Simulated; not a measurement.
## SnS in the GeS type structure (space group Pnma, No. 62)

```yaml
crystal:
  lattice:
    - [11.15496, 0.00000, 0.00000]
    - [0.00000, 3.99977, 0.00000]
    - [0.00000, 0.00000, 4.26144]
  atoms:
    - { symbol: Sn, position: [0.61841, 0.75000, 0.61182] }
    - { symbol: Sn, position: [0.88159, 0.25000, 0.11182] }
    - { symbol: Sn, position: [0.38159, 0.25000, 0.38818] }
    - { symbol: Sn, position: [0.11841, 0.75000, 0.88818] }
    - { symbol: S, position: [0.35287, 0.75000, 0.97527] }
    - { symbol: S, position: [0.14713, 0.25000, 0.47527] }
    - { symbol: S, position: [0.64713, 0.25000, 0.02473] }
    - { symbol: S, position: [0.85287, 0.75000, 0.52473] }
```

Level of theory: PBE-D3(BJ)/PAW, spin-orbit coupling left out. Γ-centred 3×8×8 mesh, Fermi–Dirac width 0.05 eV.

- Volume per atom = 23.77 Å³
- Density = 5.27 g/cm³
- Band gap = 0.70 eV, indirect, Γ–Z (83 % along) → Y–Γ (33 % along)
- Electron mass = 2.8 mₑ along a, 0.13 mₑ along b, 0.21 mₑ along c
- Total energy = -3463.928 eV/atom (σ→0; compares only within this code and set-up)

Effective masses come from finite differences of ±0.01 Å⁻¹. Stability against distortions was not tested.
